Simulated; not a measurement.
Start from BP in the zinc blende structure (space group F-43m, No. 216; a = 4.5202 Å). Axes: x, y, z lie along the cube axes.

It is then changed as follows: biaxial strain +1.79 %, plane normal [001], relaxed out of plane (Cartesian); in-plane vectors clamped, the third vector and the atoms free.

Levels (PAW): PBEsol (420 eV, scalar-relativistic without spin-orbit coupling); r2SCAN (500 eV, no spin-orbit coupling); HSE06 (420 eV, scalar-relativistic without spin-orbit coupling).

One geometry, relaxed with PBEsol, under each level:

```json
[
 {"level": "PBEsol", "band gap": "0.77 eV", "lowest conduction level above the VBM at special points": "M 0.90 eV; X 1.19 eV; S₀ 1.60 eV; S 1.60 eV", "electron mass": "1.2 mₑ along k, 0.22 mₑ across (off the special points)", "hole mass": "0.34 mₑ out of plane, 0.24 mₑ in plane (at Γ)", "pressure": "-4.37 GPa"},
 {"level": "r2SCAN", "band gap": "1.03 eV", "lowest conduction level above the VBM at special points": "M 1.16 eV; X 1.46 eV; S₀ 1.91 eV; S 1.91 eV", "electron mass": "1.2 mₑ along k, 0.22 mₑ across (off the special points)", "hole mass": "0.32 mₑ out of plane, 0.23 mₑ in plane (at Γ)", "pressure": "-2.67 GPa"},
 {"level": "HSE06", "band gap": "(withheld)", "lowest conduction level above the VBM at special points": "(withheld)", "electron mass": "–", "hole mass": "–", "pressure": "–"}
]
```

Task: Give the withheld HSE06 results.

Result: 
- HSE06, band gap: 1.58 eV
- HSE06, lowest conduction level above the VBM at special points: M 1.72 eV; X 2.02 eV; S₀ 2.47 eV; Γ 4.04 eV

Single points use the geometry relaxed with PBEsol. Their cutoffs differ, which shifts pressures a little. The hybrid gap comes from the SCF mesh plus the semilocal run's edge points and a few special points and is an upper bound. Masses are band curvatures over ±0.01 Å⁻¹ around the edge. Along k means along the line from Γ to the band edge. No phonon test of stability was made. Labels are those of the standard path for the cell's own space group.
